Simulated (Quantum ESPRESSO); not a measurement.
**Input and output of a self-consistent single point for Cs2MgCl4 (Pnma, 28 atoms in the cell) (Quantum ESPRESSO)**

Computed with LDA (PZ), GBRV 1.5 ultrasoft (LDA) pseudopotentials (plane waves; Quantum ESPRESSO).

The input file:

```fortran
&control
  calculation = 'scf'
  outdir = './out'
  pseudo_dir = './'
  tprnfor = .true.
  tstress = .true.
/
&system
  ibrav = 0
  celldm(1) = 18.5867074344
  nat = 28
  ntyp = 3
  ecutwfc = 40
  ecutrho = 200
  occupations = 'smearing'
  smearing = 'fd'
  degauss = 0.0073499
/
&electrons
  conv_thr = 1.0d-8
/
ATOMIC_SPECIES
Cl    35.4500  cl_lda_v1.4.uspp.F.UPF
Mg    24.3050  mg_lda_v1.4.uspp.F.UPF
Cs   132.9055  cs_lda_v1.uspp.F.UPF
CELL_PARAMETERS alat
   1.0000000000     0.0000000000     0.0000000000
   0.0000000000     0.7685384065     0.0000000000
   0.0000000000     0.0000000000     1.3535849443
ATOMIC_POSITIONS crystal
Cl    0.9945000000    0.2500000000    0.4108000000
Cl    0.5055000000    0.7500000000    0.9108000000
Cl    0.4945000000    0.2500000000    0.0892000000
Cl    0.0055000000    0.7500000000    0.5892000000
Cl    0.3194000000    0.0025000000    0.3451000000
Cl    0.1806000000    0.9975000000    0.8451000000
Cl    0.8194000000    0.4975000000    0.1549000000
Cl    0.6806000000    0.5025000000    0.6549000000
Cl    0.6806000000    0.9975000000    0.6549000000
Cl    0.8194000000    0.0025000000    0.1549000000
Cl    0.1806000000    0.5025000000    0.8451000000
Cl    0.3194000000    0.4975000000    0.3451000000
Mg    0.2287000000    0.2500000000    0.4230000000
Mg    0.2713000000    0.7500000000    0.9230000000
Mg    0.7287000000    0.2500000000    0.0770000000
Mg    0.7713000000    0.7500000000    0.5770000000
Cs    0.6385000000    0.2500000000    0.4049000000
Cs    0.8615000000    0.7500000000    0.9049000000
Cs    0.1385000000    0.2500000000    0.0951000000
Cs    0.3615000000    0.7500000000    0.5951000000
Cs    0.9819000000    0.2500000000    0.6822000000
Cs    0.5181000000    0.7500000000    0.1822000000
Cs    0.4819000000    0.2500000000    0.8178000000
Cs    0.0181000000    0.7500000000    0.3178000000
Cl    0.3142000000    0.2500000000    0.5856000000
Cl    0.1858000000    0.7500000000    0.0856000000
Cl    0.8142000000    0.2500000000    0.9144000000
Cl    0.6858000000    0.7500000000    0.4144000000
K_POINTS automatic
2 2 1  0 0 0
```

Output, abridged:

```
     Message from routine setup:
     using ibrav=0 with symmetry is DISCOURAGED, use correct ibrav instead
     G-vector sticks info
     --------------------
     sticks:   dense  smooth     PW     G-vecs:    dense   smooth      PW
     Sum        4231    3383    917               319027   228263   32437

     bravais-lattice index     =            0
     lattice parameter (alat)  =      18.5867  a.u.
     unit-cell volume          =    6679.7234 (a.u.)^3
     number of atoms/cell      =           28
     number of atomic types    =            3
     number of electrons       =       224.00
     number of Kohn-Sham states=          134
     kinetic-energy cutoff     =      40.0000  Ry
     charge density cutoff     =     200.0000  Ry
     scf convergence threshold =      1.0E-08
     mixing beta               =       0.7000
     number of iterations used =            8  plain     mixing
     Exchange-correlation= SLA  PZ   NOGX NOGC
                           (   1   1   0   0   0   0   0)

     crystal axes: (cart. coord. in units of alat)
               a(1) = (   1.000000   0.000000   0.000000 )
               a(2) = (   0.000000   0.768538   0.000000 )
               a(3) = (   0.000000   0.000000   1.353585 )

     reciprocal axes: (cart. coord. in units 2 pi/alat)
               b(1) = (  1.000000  0.000000  0.000000 )
               b(2) = (  0.000000  1.301171  0.000000 )
               b(3) = (  0.000000  0.000000  0.738779 )

     ./cl_lda_v1.4.uspp.F.UPF
     Pseudo is Ultrasoft + core correction, Zval =  7.0
     Using radial grid of  909 points,  6 beta functions with:
     Q(r) pseudized with  8 coefficients,  rinner =    1.300   1.300   1.300
                                                       1.300   1.300

     ./mg_lda_v1.4.uspp.F.UPF
     Pseudo is Ultrasoft, Zval = 10.0
     Using radial grid of  821 points,  7 beta functions with:
   [... lines left out ...]
         6        Cl     tau(   6) = (   0.1806000   0.7666171   1.1439146  )
   [... 17 lines left out ...]
        24        Cs     tau(  24) = (   0.0181000   0.5764038   0.4301693  )
        25        Cl     tau(  25) = (   0.3142000   0.1921346   0.7926593  )
        26        Cl     tau(  26) = (   0.1858000   0.5764038   0.1158669  )
        27        Cl     tau(  27) = (   0.8142000   0.1921346   1.2377181  )
        28        Cl     tau(  28) = (   0.6858000   0.5764038   0.5609256  )

     number of k points=     4  Fermi-Dirac smearing, width (Ry)=  0.0073
                       cart. coord. in units 2pi/alat
        k(    1) = (   0.0000000   0.0000000   0.0000000), wk =   0.5000000
        k(    2) = (   0.0000000  -0.6505856   0.0000000), wk =   0.5000000
        k(    3) = (  -0.5000000   0.0000000   0.0000000), wk =   0.5000000
        k(    4) = (  -0.5000000  -0.6505856   0.0000000), wk =   0.5000000

     Dense  grid:   319027 G-vectors     FFT dimensions: (  90,  72, 120)

     Smooth grid:   228263 G-vectors     FFT dimensions: (  80,  60, 108)

     Initial potential from superposition of free atoms

     starting charge     222.5444, renormalised to     224.0000

     negative rho (up, down):  2.298E-01 0.000E+00
     Self-consistent Calculation

     iteration #  1     ecut=    40.00 Ry     beta= 0.70
     Davidson diagonalization with overlap
     ethr =  1.00E-02,  avg # of iterations =  3.8

     Threshold (ethr) on eigenvalues was too large:
     Diagonalizing with lowered threshold

     Davidson diagonalization with overlap
     ethr =  3.92E-04,  avg # of iterations =  3.0

     negative rho (up, down):  2.330E-01 0.000E+00

     total energy              =   -1540.81752072 Ry
     estimated scf accuracy    <       0.82163776 Ry

     iteration #  2     ecut=    40.00 Ry     beta= 0.70
     Davidson diagonalization with overlap
     ethr =  3.67E-04,  avg # of iterations =  3.5

     negative rho (up, down):  2.243E-01 0.000E+00

     total energy              =   -1541.04766068 Ry
     estimated scf accuracy    <       0.23383508 Ry

     iteration #  3     ecut=    40.00 Ry     beta= 0.70
     Davidson diagonalization with overlap
     ethr =  1.04E-04,  avg # of iterations =  2.0

     negative rho (up, down):  2.219E-01 0.000E+00

     total energy              =   -1541.09306285 Ry
     estimated scf accuracy    <       0.00394949 Ry

   [... 5 blocks of this kind left out ...]

     iteration #  9     ecut=    40.00 Ry     beta= 0.70
     Davidson diagonalization with overlap
     ethr =  2.02E-11,  avg # of iterations =  7.8

     negative rho (up, down):  2.219E-01 0.000E+00

     total energy              =   -1541.09369776 Ry
     estimated scf accuracy    <       0.00000001 Ry

     iteration # 10     ecut=    40.00 Ry     beta= 0.70
     Davidson diagonalization with overlap
     ethr =  6.16E-12,  avg # of iterations =  3.8

     negative rho (up, down):  2.218E-01 0.000E+00
     End of self-consistent calculation

          k = 0.0000 0.0000 0.0000 ( 28563 PWs)   bands (ev):

   -71.4239 -71.4239 -71.4239 -71.4239 -38.8704 -38.8704 -38.8704 -38.8704
   -38.8672 -38.8672 -38.8672 -38.8672 -38.8641 -38.8641 -38.8641 -38.8641
   -18.3807 -18.3799 -18.3762 -18.3759 -17.9385 -17.9377 -17.9307 -17.9297
   -11.7826 -11.7618 -11.7566 -11.7302 -11.5732 -11.5535 -11.5421 -11.5412
   -11.5324 -11.5174 -11.4826 -11.4826 -11.4625 -11.4578 -11.4525 -11.4495
    -5.1885  -5.1822  -5.1802  -5.1792  -5.1726  -5.1531  -5.1521  -5.1435
    -5.1427  -5.1373  -5.1334  -5.1075  -4.8126  -4.8100  -4.8044  -4.8018
    -4.7768  -4.7727  -4.7540  -4.7462  -4.7332  -4.7320  -4.7244  -4.7240
    -1.5873  -1.5481  -1.5109  -1.4899  -0.7209  -0.7038  -0.6573  -0.5660
    -0.5539  -0.5051  -0.4907  -0.4877  -0.4407  -0.4370  -0.4305  -0.3179
    -0.2184  -0.0820  -0.0644   0.0038   0.0145   0.0259   0.0584   0.0843
     0.1108   0.1946   0.1988   0.2473   0.2569   0.2676   0.2899   0.3388
     0.3434   0.4342   0.4880   0.4976   0.5131   0.5346   0.5543   0.5591
     0.5626   0.5808   0.6528   0.6769   0.7146   0.7354   0.7557   0.7638
     5.4522   6.7731   6.9304   6.9604   7.0593   7.1647   7.2071   7.2263
     7.2537   7.3407   7.3495   7.3551   7.5915   7.7056   7.8173   7.8779
     7.9696   8.0033   8.0895   8.0959   8.1158   8.1939

          k = 0.0000-0.6506 0.0000 ( 28544 PWs)   bands (ev):

   -71.4239 -71.4239 -71.4239 -71.4239 -38.8704 -38.8704 -38.8704 -38.8704
   -38.8672 -38.8672 -38.8672 -38.8672 -38.8641 -38.8641 -38.8641 -38.8641
   -18.3782 -18.3782 -18.3777 -18.3777 -17.9381 -17.9381 -17.9301 -17.9301
   -11.7451 -11.7451 -11.7340 -11.7340 -11.5619 -11.5619 -11.5396 -11.5396
   -11.5229 -11.5229 -11.4972 -11.4972 -11.4957 -11.4957 -11.4621 -11.4621
    -5.1679  -5.1679  -5.1646  -5.1646  -5.1518  -5.1518  -5.1454  -5.1454
    -5.1093  -5.1093  -5.0995  -5.0995  -4.8112  -4.8112  -4.7791  -4.7791
    -4.7718  -4.7718  -4.7318  -4.7318  -4.7272  -4.7272  -4.7218  -4.7218
    -1.4401  -1.4401  -1.4315  -1.4315  -0.7164  -0.7164  -0.6619  -0.6619
   [... lines left out ...]
     the Fermi energy is     3.2474 ev
!    total energy              =   -1541.09369777 Ry
   [... lines left out ...]

     negative rho (up, down):  2.218E-01 0.000E+00

     Forces acting on atoms (cartesian axes, Ry/au):

     atom    1 type  1   force =    -0.00140517    0.00000000    0.00157256
     atom    2 type  1   force =     0.00140517    0.00000000    0.00157256
     atom    3 type  1   force =    -0.00140517    0.00000000   -0.00157256
     atom    4 type  1   force =     0.00140517    0.00000000   -0.00157256
     atom    5 type  1   force =     0.00012578   -0.00143487    0.00108241
     atom    6 type  1   force =    -0.00012578    0.00143487    0.00108241
   [... 17 lines left out ...]
     atom   24 type  3   force =    -0.00026451    0.00000000    0.00013535
     atom   25 type  1   force =    -0.00058000    0.00000000    0.00150203
     atom   26 type  1   force =     0.00058000    0.00000000    0.00150203
     atom   27 type  1   force =    -0.00058000    0.00000000   -0.00150203
     atom   28 type  1   force =     0.00058000   -0.00000000   -0.00150203

     Total force =     0.010409     Total SCF correction =     0.000069

     negative rho (up, down):  2.218E-01 0.000E+00
          total   stress  (Ry/bohr**3)                   (kbar)     P=      -17.19
  -0.00012532   0.00000000   0.00000000          -18.44        0.00        0.00
   0.00000000  -0.00011356   0.00000000            0.00      -16.70        0.00
   0.00000000   0.00000000  -0.00011167            0.00        0.00      -16.43

   JOB DONE.
```

The run converged in 10 iterations.

The starting cell comes from a database of published, mostly measured structures (it also holds non-ambient and calculated ones), without a prior relaxation at this level. Its lattice was rescaled by a random factor within 2.5 % of one.

Cost on one core of a shared machine: roughly 10 min.
